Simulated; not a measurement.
Start from KTaO₃ in the cubic perovskite structure (space group Pm-3m, No. 221; a = 3.990 Å). Axes: x, y, z lie along the cube axes.

Level of theory: r2SCAN/PAW, spin-orbit coupling left out.

For the base:

```
Property              Result
-------------------  -------
Band gap             2.63 eV
Smallest direct gap  3.27 eV
```

It is then changed as follows: the cell is stretched by 5.55 % along z with no lateral relaxation, with the atoms held by symmetry (P4/mmm) at their centrosymmetric sites, so that no polar shift can set in.

Question: Predict the new band gap, smallest direct gap, stress and energy relative to the base.

Answer: The band gap shrinks by 0.22 eV to 2.41 eV; the smallest direct gap drops by 0.275 eV, from 3.27 eV to 2.99 eV; the stress (xx, yy, zz, yz, xz, xy; compression positive) comes out as (-4.00, -4.00, -19.19, 0.00, 0.00, 0.00) GPa; the energy rises by 47 meV/atom.

With Ta present, leaving out spin-orbit coupling can change the band edges. The cells carry an imposed strain or load. No phonon test of stability was made: KTaO₃ is close to a ferroelectric instability, and a stretch like this can drive Ta off centre, which would change the gap, stress and energy.
